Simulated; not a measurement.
## ZnS, response to strain

Consider ZnS in the wurtzite structure (space group P6_3mc, No. 186; a = 3.782 Å, c = 6.208 Å). Axes: x lies along a and z along c of the hexagonal cell.

Strains are applied to the cell and any free atomic positions relax; under biaxial strain the out-of-plane vector relaxes too.

Level of theory: PBEsol (plane waves to 420 eV, PAW, without spin-orbit coupling).

Candidates:
(a) biaxial strain +1.80 %, plane normal [001], relaxed out of plane
(b) biaxial strain +0.60 %, plane normal [001], relaxed out of plane
(c) biaxial strain +3.00 %, plane normal [001], relaxed out of plane
(d) biaxial strain +2.40 %, plane normal [001], relaxed out of plane
(e) biaxial strain +1.20 %, plane normal [001], relaxed out of plane

Task: Order them by out-of-plane strain, lowest first.

Result: (c) biaxial strain +3.00 %, plane normal [001], relaxed out of plane (-1.78 %), (d) biaxial strain +2.40 %, plane normal [001], relaxed out of plane (-1.44 %), (a) biaxial strain +1.80 %, plane normal [001], relaxed out of plane (-1.08 %), (e) biaxial strain +1.20 %, plane normal [001], relaxed out of plane (-0.72 %), (b) biaxial strain +0.60 %, plane normal [001], relaxed out of plane (-0.36 %)

Whether these cells are dynamically stable was not tested.

The program is a code for electronic structure.
